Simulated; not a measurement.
We consider rock-salt LaN, described by r²SCAN+rVV10 (PAW).

Run with plane-wave cutoff 500 eV, 14×14×14 k mesh, Fermi–Dirac smearing 0.05 eV, scalar-relativistic PAW data made under PBE.

Cell (relaxed at this level):

```
CELL_PARAMETERS angstrom
      0.00000     2.64474     2.64474
      2.64474     0.00000     2.64474
      2.64474     2.64474     0.00000
ATOMIC_POSITIONS crystal
  La 0.00000 0.00000 0.00000
  N  0.50000 0.50000 0.50000
```

Q: What does this level give for the band gap?

A: 
- band gap = 0.13 eV (under three smearing widths, so not firm)

Spin–orbit coupling is not included.

Static lattice: no zero-point or thermal effects.

The result took around 23 core-seconds (rough).
